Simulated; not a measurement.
Structure of liquid or glassy (it is in mid-quench) Si28O28C14 (periodic cell): The frame is taken from the quench, at a set temperature of 2392 K (mean kinetic temperature of the ramp that ends there 2838 K), run with the CHGNet potential and a short-range wall. O atoms were pushed apart under 1.9 Å during the dynamics, to hinder bonds among them. The volume is set by the preparation, not predicted. It is a model cell: composition and starting density were chosen by hand, and all elements were melted together. Levels lie close to the Fermi energy in this frame, and no moments were tried. The stretch lasted under a few ps.

```
CO2Si2
1.0
   10.28280     0.00000     0.00000
    0.00000    10.28280     0.00000
    0.00000     0.00000    10.28280
Si O C
28 28 14
Direct
  0.22585   0.52439   0.07458
  0.33962   0.62863   0.69908
  0.36061   0.09024   0.28962
  0.73460   0.91022   0.69985
  0.97808   0.33587   0.02017
  0.44412   0.31746   0.82034
  0.70392   0.22687   0.16271
  0.83785   0.63179   0.72396
  0.56611   0.02056   0.22807
  0.09444   0.02857   0.08273
  0.59822   0.97386   0.48213
  0.53173   0.52641   0.78204
  0.40658   0.83081   0.98667
  0.17505   0.24299   0.34320
  0.58042   0.64706   0.50335
  0.06483   0.93304   0.30935
  0.80433   0.18162   0.85011
  0.95220   0.62150   0.00167
  0.68125   0.44182   0.03158
  0.17952   0.41921   0.79631
  0.61226   0.04008   0.86258
  0.88320   0.05572   0.37989
  0.95703   0.33489   0.28096
  0.03891   0.46941   0.42375
  0.88634   0.68512   0.47964
  0.56684   0.39836   0.52139
  0.80820   0.40127   0.60206
  0.46997   0.49974   0.23572
  0.04397   0.05648   0.40844
  0.22629   0.13603   0.22673
  0.88301   0.90957   0.31037
  0.87095   0.81840   0.09010
  0.77881   0.71214   0.38046
  0.71518   0.76620   0.77126
  0.47350   0.65510   0.82095
  0.48254   0.93331   0.90409
  0.07552   0.35332   0.90933
  0.97466   0.42968   0.56753
  0.57693   0.43541   0.14450
  0.53503   0.66876   0.23232
  0.93539   0.76414   0.59789
  0.58888   0.91369   0.62218
  0.44263   0.66653   0.56498
  0.51599   0.18094   0.84366
  0.53997   0.42373   0.92069
  0.86663   0.19832   0.30433
  0.31907   0.46048   0.17613
  0.24518   0.01601   0.71440
  0.75014   0.05224   0.47886
  0.47311   0.46888   0.39139
  0.26017   0.81091   0.39170
  0.01141   0.17124   0.07453
  0.77650   0.27404   0.70922
  0.72806   0.33731   0.48521
  0.01097   0.62396   0.43490
  0.31298   0.34192   0.88192
  0.91280   0.48914   0.15860
  0.45776   0.40665   0.67795
  0.31524   0.21512   0.44066
  0.45045   0.22541   0.47095
  0.57644   0.87765   0.33191
  0.03092   0.55334   0.13302
  0.56873   0.73718   0.33963
  0.80390   0.26960   0.01060
  0.47235   0.10511   0.46065
  0.89956   0.93027   0.07554
  0.80041   0.55926   0.05258
  0.25584   0.74102   0.28986
  0.16219   0.07841   0.67221
  0.70918   0.57083   0.59603
```

The numbers are results of PBE, scalar-relativistic without spin-orbit coupling (plane waves to 420 eV, PAW), not measurements. Sampling: the zone centre alone; Fermi-Dirac width 0.1 eV; no spin polarisation. One k-point is coarse where levels lie close to the Fermi energy, as here: forces can move by some tenths of an eV/Å on a denser mesh.

**Question.** What static pressure (without the ions' kinetic part) does the frame have on this sampling and cutoff?

**Answer.** 31.4 kbar

**Question.** Give the forces on the atoms.

**Answer.** 
| atom | Fx | Fy | Fz |
|---|---|---|---|
| Si1 | -3.86 | 2.70 | -2.07 |
| Si2 | 0.33 | 0.89 | -1.31 |
| Si3 | 2.67 | -0.19 | 2.62 |
| Si4 | 0.00 | -0.45 | 1.93 |
| Si5 | -3.29 | -3.79 | 4.88 |
| Si6 | 3.92 | -2.97 | -0.42 |
| Si7 | 1.15 | -1.37 | -0.08 |
| Si8 | -1.14 | 2.91 | 1.15 |
| Si9 | -0.31 | -0.27 | -2.06 |
| Si10 | -0.93 | 0.86 | -0.46 |
| Si11 | 0.32 | 2.13 | -2.99 |
| Si12 | 5.13 | -3.73 | -0.86 |
| Si13 | -0.81 | -0.62 | 1.22 |
| Si14 | -1.12 | 1.56 | 0.84 |
| Si15 | 1.52 | 1.12 | -2.30 |
| Si16 | -1.47 | -2.03 | -2.32 |
| Si17 | 0.21 | 0.10 | -0.81 |
| Si18 | -0.92 | 2.74 | -3.93 |
| Si19 | 1.38 | -1.69 | -2.44 |
| Si20 | 0.52 | -0.68 | 1.14 |
| Si21 | -1.66 | 0.65 | 0.44 |
| Si22 | -3.53 | -0.42 | 1.18 |
| Si23 | 0.11 | -0.39 | -1.96 |
| Si24 | 1.87 | 0.14 | 1.02 |
| Si25 | -4.01 | 1.83 | 0.08 |
| Si26 | -2.24 | -3.39 | -0.98 |
| Si27 | 1.65 | 0.14 | 1.77 |
| Si28 | -0.31 | 2.10 | 0.79 |
| O29 | -0.21 | 1.48 | 1.76 |
| O30 | -2.17 | -0.32 | -2.80 |
| O31 | 2.32 | 2.46 | 0.62 |
| O32 | 0.82 | 2.91 | -1.33 |
| O33 | -1.32 | -0.78 | -0.47 |
| O34 | 2.53 | -1.09 | -0.31 |
| O35 | -2.80 | 3.88 | 0.86 |
| O36 | 1.32 | 1.52 | -1.03 |
| O37 | 1.29 | 0.85 | -2.69 |
| O38 | -2.76 | -1.55 | 1.35 |
| O39 | -1.77 | -0.13 | 2.32 |
| O40 | -1.08 | -1.62 | 0.09 |
| O41 | -1.09 | 1.03 | 3.87 |
| O42 | -0.17 | -1.38 | 0.76 |
| O43 | -2.38 | 0.34 | 1.98 |
| O44 | 0.48 | -1.78 | -0.14 |
| O45 | 1.72 | 1.42 | -0.90 |
| O46 | -0.81 | -0.41 | -0.45 |
| O47 | 3.71 | -0.70 | 3.06 |
| O48 | -1.19 | 0.80 | -0.67 |
| O49 | 0.78 | -0.39 | -0.53 |
| O50 | 1.14 | 0.06 | -0.03 |
| O51 | 0.51 | -5.15 | -6.24 |
| O52 | 1.57 | 0.68 | -0.51 |
| O53 | 1.06 | 1.56 | 1.04 |
| O54 | -3.23 | 0.24 | -1.46 |
| O55 | 4.70 | -2.00 | -2.91 |
| O56 | -5.10 | 0.48 | 1.34 |
| C57 | -1.48 | -1.69 | -1.34 |
| C58 | 1.29 | 2.15 | -2.40 |
| C59 | 0.36 | 0.36 | -1.05 |
| C60 | -0.30 | 6.94 | 1.87 |
| C61 | -0.34 | -2.54 | 1.79 |
| C62 | 4.72 | -0.81 | 2.05 |
| C63 | -0.65 | 2.56 | -0.85 |
| C64 | -2.20 | 2.25 | 0.04 |
| C65 | 2.69 | -6.89 | -1.20 |
| C66 | -0.39 | -2.79 | 0.30 |
| C67 | 0.90 | -1.28 | 1.52 |
| C68 | 0.64 | 4.25 | 6.62 |
| C69 | 1.18 | -0.78 | 0.77 |
| C70 | 0.52 | -1.98 | 1.24 |
(forces in eV/Å)
